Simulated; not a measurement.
**Pressure series in Cd**

Take Cd in the hcp (Mg type) structure (space group P6_3/mmc, No. 194; a = 3.016 Å, c = 5.819 Å) as the base.

Cell and atoms are relaxed at each pressure.

Method: PBE, no SOC.

Notes on the quantities. enthalpy: H = E + PV relative to the base's energy.

```tsv
case	density	enthalpy
base	8.14 g/cm³	–
pressure −2 GPa	7.64 g/cm³	-0.29 eV/atom
pressure −1 GPa	7.92 g/cm³	-0.15 eV/atom
pressure 0.9 GPa	8.33 g/cm³	+0.13 eV/atom
pressure 2.1 GPa	8.57 g/cm³	+0.29 eV/atom
pressure 4.5 GPa	8.92 g/cm³	+0.61 eV/atom
pressure 9 GPa	9.45 g/cm³	+1.18 eV/atom
pressure 15 GPa	10.05 g/cm³	+1.90 eV/atom
pressure 22.5 GPa	10.64 g/cm³	+2.74 eV/atom
pressure 30 GPa	11.11 g/cm³	+3.55 eV/atom
```

Load acts through the strain it causes; cell and atoms are relaxed under it. Stability against distortions was not tested. Competing high-pressure phases were not computed.
